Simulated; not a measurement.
# The (10-10) surface of wurtzite AlN in its 1x1 cell (cut with top plane Al + N, bottom plane Al + N), outermost plane spacing 0.90 Å in the ideal cut

The numbers are results of PBE (plane waves to 420 eV, PAW), not measurements.

Model: 16-atom slab, Al8N8, 9.0 Å thick at the start (thin: gaps and levels are the slab's own), 8x5x1 mesh, Fermi-Dirac 0.025 eV, dipole correction, all atoms relaxed; start symmetry kept, larger cells not searched; no spin, no spin-orbit, no U.

surface energy (mean of both faces): 2.13 J/m²
surface energy before relaxation: 2.66 J/m²
ionisation potential (bulk valence edge below the top vacuum level): 6.06 eV
electron affinity (the ionisation potential less the bulk band gap): 2.03 eV
energy released by relaxation: 1.05 eV
cost: around 3.0 core-minutes (rough)
